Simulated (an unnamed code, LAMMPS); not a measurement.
## Σ85 (760) [001] symmetric tilt, annealed from start 1, in Si (diamond structure)

Cell 50.43 × 16.41 × 26.03 Å, Si1044, 1044 atoms. Prepared with modified Tersoff potential of Kumagai et al. (Si.tersoff.mod) (LAMMPS): 40 ps at 1250 K, cooling over 40 ps and minimisation with the cell free along the normal, at the potential's lattice parameter; then scaled to the PBE one. 

That structure was relaxed on with PBE, support functions at accuracy medium on the grid of 420 eV (unnamed code). Basis: localised support functions (accuracy medium) on a full density matrix. k-points: zone centre alone; occupations: Fermi-Dirac, 0.020 eV; spin polarisation not allowed. No spin-orbit coupling.

The relaxation was stopped after a set number of steps, with force components up to 0.471 eV/Å left.

Question: What does DFT change in the classical structure?

Answer: The energy falls by 6.0 meV an atom over 14 steps; atoms move by 0.125 Å root mean square, 1.30 Å at most.
```csv
quantity,classical minimum,after DFT steps
3-fold atoms (%),0.3,1.4
4-fold atoms (%),97.3,98.1
5-fold atoms (%),2.4,0.5
spread of bond angles (°),7.8,6.6
"energy over the crystal(s), each by its own level (eV/atom)",0.079,0.074
```
